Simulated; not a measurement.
# CdS: alloy series

The reference is CdS in the wurtzite structure (space group P6_3mc, No. 186; a = 4.1636 Å, c = 6.7672 Å).

The other end (x = 1) is ZnS in the wurtzite structure (space group P6_3mc, No. 186): 19.59 Å³/atom, gap 2.78 eV.

Zn replaces a fraction x of Cd; each row is one arrangement (x, atoms in the cell, starting space group or random), fully relaxed.

Method: r2SCAN, no spin-orbit coupling.

Notes on the quantities. bowing parameter b of this ordering: Eg = [1−x] Eg[0] + x Eg[1] − b x [1−x]; deviation of the volume from the linear: Vegard-type) interpolation.

```csv
variant,bowing parameter b of this ordering,deviation of the volume from the linear,density,mixing energy
base,–,–,4.72 g/cm³,–
"x(Zn) = 0.333, 12 atoms, P31m",0.9 eV,-0.6 %,4.59 g/cm³,+16 meV/atom
"x(Zn) = 0.5, 12 atoms, Cm (arrangement A)",0.9 eV,-0.6 %,4.49 g/cm³,+26 meV/atom
"x(Zn) = 0.5, 12 atoms, Cm (arrangement B)",0.9 eV,-0.6 %,4.49 g/cm³,+22 meV/atom
"x(Zn) = 0.667, 12 atoms, Cm (arrangement A)",1.2 eV,-0.5 %,4.39 g/cm³,+26 meV/atom
"x(Zn) = 0.667, 12 atoms, Cm (arrangement B)",1.2 eV,-0.5 %,4.39 g/cm³,+26 meV/atom
"x(Zn) = 0.667, 12 atoms, P6_3mc",1.6 eV,-0.5 %,4.39 g/cm³,+30 meV/atom
"x(Zn) = 0.75, 8 atoms, P3m1",2.0 eV,-0.5 %,4.33 g/cm³,+25 meV/atom
```

These are small ordered cells, not random alloys; other orderings at the same x differ. Whether these cells are dynamically stable was not tested.
